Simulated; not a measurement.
**In(As,Sb): In$_{27}$As$_{10}$Sb$_{17}$**

A 54-atom cell of In(As,Sb) started in the zinc blende structure, site fractions As 0.370, Sb 0.630, short-range order +0.02 among the nearest mixed sites (0 is random, a negative value favours unlike neighbours), space group P1 at the end.

The mixing enthalpy is taken against the end members in the zinc blende type, relaxed in the same cell and mesh.

These are PBE (plane waves to 420 eV, PAW) values and carry that method's errors. No spin–orbit coupling; with elements this heavy it can move edges by tenths of an eV. Its k-point mesh 2×2×2 shifted by 0.5, 0.5, 0.5, Fermi–Dirac width 0.01 eV.

```
Quantity                                                                                                Value
----------------------------------------------------------  -------------------------------------------------
volume per atom                                                                                      33.86 Å³
In–Sb bonds (within 1.22 times the sum of covalent radii)        2.850 Å on average, from 2.810 to 2.890 (68)
As–In bonds (within 1.22 times the sum of covalent radii)        2.724 Å on average, from 2.680 to 2.779 (40)
mixing enthalpy per site of the mixed sublattice                                                       35 meV
departure of the mean lattice parameter from Vegard's line  under 0.15 %, inside the noise of the relaxations
PBE gap over the mesh and listed points off it                                            closed or nearly so
```

```
CELL_PARAMETERS angstrom
     -0.03037     9.69126     9.69200
      9.68823    -0.02943     9.69106
      9.68995     9.69204    -0.03114
ATOMIC_POSITIONS crystal
  In 0.00761 0.99141 0.00849
  In 0.01063 0.99595 0.32893
  In 0.00476 0.00357 0.65464
  In 0.00763 0.32658 0.99195
  In 0.00798 0.32663 0.33980
  In 0.99832 0.34293 0.66203
  In 0.00485 0.67077 0.00335
  In 0.01049 0.66346 0.33025
  In 0.00798 0.65861 0.65940
  In 0.32577 0.99168 0.00826
  In 0.32164 0.00417 0.33695
  In 0.33329 0.99944 0.66661
  In 0.33743 0.33773 0.98735
  In 0.32488 0.34100 0.34145
  In 0.32932 0.34349 0.66225
  In 0.32660 0.67257 0.00766
  In 0.32848 0.66397 0.33058
  In 0.33743 0.65474 0.67063
  In 0.66679 0.99946 0.00009
  In 0.66642 0.99986 0.33308
  In 0.66556 0.99980 0.66696
  In 0.67015 0.33857 0.98741
  In 0.65316 0.33754 0.33747
  In 0.65961 0.34117 0.67224
  In 0.65373 0.67027 0.00367
  In 0.66604 0.66736 0.33337
  In 0.66990 0.65449 0.67148
  As 0.08525 0.08013 0.08499
  As 0.08270 0.08404 0.41424
  Sb 0.08107 0.08620 0.75160
  Sb 0.08534 0.41556 0.08323
  As 0.08295 0.41942 0.41836
  As 0.08553 0.41633 0.74614
  As 0.08585 0.74950 0.08796
  As 0.08659 0.74832 0.41381
  Sb 0.08526 0.74874 0.74833
  Sb 0.41335 0.08387 0.08319
  Sb 0.41333 0.08750 0.41613
  Sb 0.41241 0.08678 0.75326
  Sb 0.41522 0.41906 0.08428
  As 0.41002 0.42165 0.41855
  As 0.41755 0.41587 0.74710
  As 0.41043 0.74971 0.08820
  Sb 0.41279 0.74910 0.41715
  Sb 0.41667 0.74620 0.75429
  Sb 0.75395 0.08447 0.08099
  Sb 0.75366 0.08392 0.41487
  Sb 0.75069 0.08727 0.74785
  Sb 0.75024 0.41659 0.08231
  Sb 0.75071 0.41499 0.41898
  As 0.75339 0.41566 0.74709
  Sb 0.75092 0.74899 0.08272
  Sb 0.75537 0.74647 0.41784
  Sb 0.75235 0.74641 0.75019
```
